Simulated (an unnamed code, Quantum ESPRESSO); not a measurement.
**IrO2 (P4_2/mnm, 6 atoms in the cell) computed with different codes at matched settings**

Relaxation of cell and atoms.

```
CELL_PARAMETERS angstrom
      4.50000     0.00000     0.00000
      0.00000     4.50000     0.00000
      0.00000     0.00000     3.15000
ATOMIC_POSITIONS crystal
  Ir 0.00000 0.00000 0.00000
  Ir 0.50000 0.50000 0.50000
  O  0.30800 0.30800 0.00000
  O  0.80800 0.19200 0.50000
  O  0.19200 0.80800 0.50000
  O  0.69200 0.69200 0.00000
```

Shared settings, as the unnamed code writes them: kpoints.mp_grid.grid = 5 5 8; scf.occupations.method = fermi_dirac; scf.occupations.width = 0.1 eV. Potentials and cutoffs stand in the table.

```csv
code,model,final volume (Å³/atom),cutoff
unnamed code,"PBE, default PAW files",10.88,default
Quantum ESPRESSO,"PBE, GBRV 1.5 ultrasoft (PBE) pseudopotentials",10.90,40 Ry
```

On the unnamed code's run: spin-orbit coupling is off. Spin polarisation is off.

The spread over the programs that give each value: final volume within 0.02 Å³/atom.

The programs treat the finite-basis stress differently while the cell relaxes: the unnamed code adds an estimate of it.

The starting cell has typed, rounded lattice constants, without a prior relaxation at this level.

Keys are those of the unnamed code.
